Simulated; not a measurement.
# (InAs)7/(CdS)3 wurtzite (10-10) superlattice on CdS (InAs held in this type, which need not be the stable form)

A (10-10) superlattice of 7 layers of InAs and 3 of CdS (both in the wurtzite type), in-plane lattice that of CdS; the cell holds In14As14Cd6S6 (InAs held in this type, which need not be the stable form).

All values below come from PBE (plane waves to 420 eV, PAW). No spin–orbit coupling; PBE gaps are too small against experiment. Its k-point mesh 7×5×1, Fermi–Dirac width 0.01 eV.

The period comes out as 38.31 Å, the in-plane lattice vector is 4.196 Å and the strain of bulk InAs held on this lattice, in plane and along the normal is -3.92 and -4.78 %, then +3.46 %. The PBE gap of the superlattice over the mesh and listed points off it comes out as under 0.05 eV, a closing that PBE's small gaps can cause.

```
CELL_PARAMETERS angstrom
      4.19648     0.00000     0.00000
      0.00000     6.82890     0.00000
      0.00000     0.00000    38.30769
ATOMIC_POSITIONS crystal
  In 0.00000 0.99867 0.00057
  As 0.00000 0.37940 0.99725
  In 0.50000 0.48337 0.03357
  As 0.50000 0.86810 0.03483
  In 0.50000 0.98808 0.10132
  As 0.50000 0.37097 0.09982
  In 0.00000 0.48858 0.13518
  As 0.00000 0.87135 0.13733
  In 0.00000 0.98834 0.20378
  As 0.00000 0.37116 0.20136
  In 0.50000 0.48845 0.23699
  As 0.50000 0.87128 0.23964
  In 0.50000 0.98848 0.30600
  As 0.50000 0.37128 0.30328
  In 0.00000 0.48848 0.33902
  As 0.00000 0.87128 0.34174
  In 0.00000 0.98845 0.40803
  As 0.00000 0.37128 0.40538
  In 0.50000 0.48834 0.44124
  As 0.50000 0.87116 0.44366
  In 0.50000 0.98858 0.50984
  As 0.50000 0.37135 0.50769
  In 0.00000 0.48808 0.54370
  As 0.00000 0.87097 0.54520
  In 0.00000 0.98337 0.61145
  As 0.00000 0.36810 0.61019
  In 0.50000 0.49867 0.64445
  As 0.50000 0.87940 0.64777
  Cd 0.50000 0.01096 0.71230
  S  0.50000 0.39154 0.70949
  Cd 0.00000 0.52088 0.74165
  S  0.00000 0.89530 0.74523
  Cd 0.00000 0.01861 0.80831
  S  0.00000 0.39520 0.80487
  Cd 0.50000 0.51861 0.83671
  S  0.50000 0.89520 0.84015
  Cd 0.50000 0.02088 0.90337
  S  0.50000 0.39530 0.89979
  Cd 0.00000 0.51096 0.93272
  S  0.00000 0.89154 0.93553
```
